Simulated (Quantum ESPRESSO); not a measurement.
## Quantum ESPRESSO run on MoPt₂ (Immm, 3 atoms in the cell): self-consistent single point

Level of theory: LDA (PZ), GBRV 1.5 ultrasoft (LDA) pseudopotentials (plane waves; Quantum ESPRESSO).

This input was run:

```fortran
&CONTROL
    calculation = 'scf'
    outdir = './tmp'
    pseudo_dir = './'
    tprnfor = .true.
    tstress = .true.
/
&SYSTEM
    ibrav = 0
    nat = 3
    ntyp = 2
    ecutwfc = 40
    ecutrho = 320
    occupations = 'smearing'
    smearing = 'gauss'
    degauss = 0.0073499
/
&ELECTRONS
    conv_thr = 1e-10
    mixing_beta = 0.7
/
ATOMIC_SPECIES
Mo    95.9500  mo_lda_v1.uspp.F.UPF
Pt   195.0840  pt_lda_v1.4.uspp.F.UPF
ATOMIC_POSITIONS {crystal}
Mo    0.0000000000    0.0000000000    0.0000000000
Pt    0.6633400000    0.6633400000    0.0000000000
Pt    0.3366600000    0.3366600000    0.0000000000
K_POINTS {automatic}
7 7 7  0 0 0
CELL_PARAMETERS {angstrom}
  -1.3856440000     1.9919800000     4.1772670000
   1.3856440000    -1.9919800000     4.1772670000
   1.3856440000     1.9919800000    -4.1772670000
```

Output (repeated stretches shortened):

```
     Message from routine setup:
     using ibrav=0 with symmetry is DISCOURAGED, use correct ibrav instead
     G-vector sticks info
     --------------------
     sticks:   dense  smooth     PW     G-vecs:    dense   smooth      PW
     Sum        1827     925    313                29987    10655    2153

     bravais-lattice index     =            0
     lattice parameter (alat)  =       9.1291  a.u.
     unit-cell volume          =     311.2329 (a.u.)^3
     number of atoms/cell      =            3
     number of atomic types    =            2
     number of electrons       =        46.00
     number of Kohn-Sham states=           28
     kinetic-energy cutoff     =      40.0000  Ry
     charge density cutoff     =     320.0000  Ry
     scf convergence threshold =      1.0E-10
     mixing beta               =       0.7000
     number of iterations used =            8  plain     mixing
     Exchange-correlation=  SLA  PZ   NOGX NOGC
                           (   1   1   0   0   0   0   0)

     crystal axes: (cart. coord. in units of alat)
               a(1) = (  -0.286830   0.412342   0.864698 )
               a(2) = (   0.286830  -0.412342   0.864698 )
               a(3) = (   0.286830   0.412342  -0.864698 )

     reciprocal axes: (cart. coord. in units 2 pi/alat)
               b(1) = (  0.000000  1.212586  0.578236 )
               b(2) = (  1.743195  0.000000  0.578236 )
               b(3) = (  1.743195  1.212586  0.000000 )

     ./mo_lda_v1.uspp.F.UPF
     Pseudo is Ultrasoft + core correction, Zval = 14.0
     Using radial grid of  889 points,  6 beta functions with:
     Q(r) pseudized with  6 coefficients,  rinner =    1.000   1.000   1.000
                                                       1.000   1.000

     ./pt_lda_v1.4.uspp.F.UPF
     Pseudo is Ultrasoft + core correction, Zval = 16.0
     Using radial grid of  985 points,  6 beta functions with:
     Q(r) pseudized with  8 coefficients,  rinner =    1.300   1.300   1.300
                                                       1.300   1.300

     atomic species   valence    mass     pseudopotential
     Mo               14.00    95.95000     Mo( 1.00)
     Pt               16.00   195.08400     Pt( 1.00)

      8 Sym. Ops., with inversion, found

   Cartesian axes

     site n.     atom                  positions (alat units)
         1        Mo     tau(   1) = (   0.0000000   0.0000000   0.0000000  )
         2        Pt     tau(   2) = (   0.0000000   0.0000000   1.1471779  )
         3        Pt     tau(   3) = (   0.0000000   0.0000000   0.5822186  )

     number of k points=    64  Gaussian smearing, width (Ry)=  0.0073
                       cart. coord. in units 2pi/alat
        k(    1) = (   0.0000000   0.0000000   0.0000000), wk =   0.0058309
        k(    2) = (   0.2490279   0.1732266   0.0000000), wk =   0.0233236
        k(    3) = (   0.4980557   0.3464533   0.0000000), wk =   0.0233236
   [... 61 lines left out ...]

     Dense  grid:    29987 G-vectors     FFT dimensions: (  54,  54,  54)

     Smooth grid:    10655 G-vectors     FFT dimensions: (  40,  40,  40)

     Initial potential from superposition of free atoms

     starting charge      44.9991, renormalised to      46.0000

     negative rho (up, down):  3.644E-01 0.000E+00

     Self-consistent Calculation

     iteration #  1     ecut=    40.00 Ry     beta= 0.70
     Davidson diagonalization with overlap
     ethr =  1.00E-02,  avg # of iterations =  2.0

     negative rho (up, down):  3.213E-01 0.000E+00

     total energy              =    -557.57194113 Ry
     estimated scf accuracy    <       5.43746649 Ry

     iteration #  2     ecut=    40.00 Ry     beta= 0.70
     Davidson diagonalization with overlap
     ethr =  1.00E-02,  avg # of iterations =  3.6

     negative rho (up, down):  3.334E-01 0.000E+00

     total energy              =    -559.80509393 Ry
     estimated scf accuracy    <      20.19545366 Ry

     iteration #  3     ecut=    40.00 Ry     beta= 0.70
     Davidson diagonalization with overlap
     ethr =  1.00E-02,  avg # of iterations =  3.3

     negative rho (up, down):  3.383E-01 0.000E+00

     total energy              =    -560.80414581 Ry
     estimated scf accuracy    <       1.68990386 Ry

   [... 8 blocks of this kind left out ...]

     iteration # 12     ecut=    40.00 Ry     beta= 0.70
     Davidson diagonalization with overlap
     ethr =  3.10E-10,  avg # of iterations =  2.6

     negative rho (up, down):  3.383E-01 0.000E+00

     total energy              =    -561.18730304 Ry
     estimated scf accuracy    <          7.5E-10 Ry

     iteration # 13     ecut=    40.00 Ry     beta= 0.70
     Davidson diagonalization with overlap
     ethr =  1.62E-12,  avg # of iterations =  4.5

     negative rho (up, down):  3.383E-01 0.000E+00

     End of self-consistent calculation

          k = 0.0000 0.0000 0.0000 (  1337 PWs)   bands (ev):

   -39.5034 -31.3897 -31.3353 -31.1707 -31.1655 -31.1020 -31.0456 -13.6594
   -13.6149 -13.1100  12.2249  15.8122  16.5889  17.0595  17.2829  17.7949
    18.0753  18.3722  19.0280  19.6496  19.8534  19.9144  20.7798  21.0771
    22.8665  23.7732  25.9363  28.2133

          k = 0.2490 0.1732 0.0000 (  1330 PWs)   bands (ev):

   -39.4860 -31.3851 -31.3216 -31.1790 -31.1779 -31.1258 -31.0965 -13.6407
   -13.6026 -13.2703  13.0094  16.3147  16.8459  16.8925  16.9496  17.7444
    17.7656  18.2227  18.9713  19.2398  19.8955  19.9098  21.2399  21.5559
    22.5552  23.6674  27.2976  28.6348

   [... 62 blocks of this kind left out ...]

     the Fermi energy is    21.8951 ev

!    total energy              =    -561.18730304 Ry
     estimated scf accuracy    <          1.5E-11 Ry
     smearing contrib. (-TS)   =      -0.00110481 Ry
     internal energy E=F+TS    =    -561.18619823 Ry

     The total energy is F=E-TS. E is the sum of the following terms:
     one-electron contribution =     -61.92264075 Ry
     hartree contribution      =      67.80942422 Ry
     xc contribution           =    -132.73059903 Ry
     ewald contribution        =    -434.34238267 Ry

     convergence has been achieved in  13 iterations

     negative rho (up, down):  3.383E-01 0.000E+00

     Forces acting on atoms (cartesian axes, Ry/au):

     atom    1 type  1   force =     0.00000000    0.00000000    0.00000000
     atom    2 type  2   force =     0.00000000    0.00000000   -0.00114717
     atom    3 type  2   force =     0.00000000    0.00000000    0.00114717

     Total force =     0.001622     Total SCF correction =     0.000008

     negative rho (up, down):  3.383E-01 0.000E+00
          total   stress  (Ry/bohr**3)                   (kbar)     P=     -152.23
  -0.00089346  -0.00000000  -0.00000000         -131.43       -0.00       -0.00
  -0.00000000  -0.00113764  -0.00000000           -0.00     -167.35       -0.00
  -0.00000000  -0.00000000  -0.00107332           -0.00       -0.00     -157.89

   JOB DONE.
```

The run converged in 13 iterations.

The starting cell comes from a database of computed structures (which also holds hypothetical and non-ambient phases and stackings), without a prior relaxation at this level. Its lattice was rescaled by up to half a per cent. Spin polarisation is off. With a pressure of about -15 GPa the cell is away from its equilibrium volume at this level.

Cost on one core of a shared machine: roughly 2 min.
